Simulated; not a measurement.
## fluorite (1 1 1) on silicon (1 1 1) (film strained to the substrate, faces as cut)

A periodic stack without vacuum, fluorite (1 1 1) on silicon (1 1 1) (film strained to the substrate, faces as cut): substrate slab Si10, film Ca4F8, surface cells [[0, -1], [1, -1]] and [[1, 0], [0, 1]], film strained by -0.7 and -0.7 %, faces Si/Si and F/F as cut (like faces can put a slab off its formula).

The start was prepared with a machine-learned potential, and the result is one local minimum of the run without spin polarisation, with the in-plane cell held and forces under 0.04 eV/Å; the film can end far from its bulk form.

Level of theory: PBE (plane waves to 420 eV, PAW). Spin–orbit coupling is left out; PBE gaps are too small against experiment. Its k-point mesh 7×7×1, Fermi–Dirac width 0.05 eV.

The interface area is 13.0 Å² and the period comes out as 30.88 Å. The gaps between the outermost planes at the two interfaces comes out as 3.25 and 3.22 Å. With spin polarisation switched on at this geometry, the cell takes a moment of 1.64 μB and the energy changes by -0.10 eV. Forces of 0.24 eV/Å then appear on silicon atoms, so the geometry isn't relaxed for this lower, magnetic state.

```
Ca2F4Si5
1.0
    3.86788     0.00001     0.00036
    1.93395     3.34970     0.00080
    1.28765     0.56461    30.87985
Si Ca F
10 4 8
Direct
  0.14743   0.89655   0.07762
  0.81924   0.56653   0.05690
  0.45468   0.21624   0.18022
  0.12757   0.88715   0.15522
  0.76252   0.53208   0.28264
  0.43554   0.20309   0.25712
  0.07008   0.84832   0.38456
  0.74299   0.51923   0.35954
  0.38658   0.15809   0.48280
  0.05806   0.82830   0.46215
  0.26172   0.90365   0.61464
  0.56942   0.21863   0.71821
  0.87689   0.53428   0.82223
  0.18442   0.85018   0.92579
  0.93447   0.57510   0.58793
  0.58845   0.23233   0.64086
  0.24259   0.88984   0.69193
  0.89624   0.54747   0.74442
  0.55009   0.20534   0.79602
  0.20368   0.86317   0.84851
  0.85761   0.52141   0.89956
  0.51103   0.17944   0.95256
```
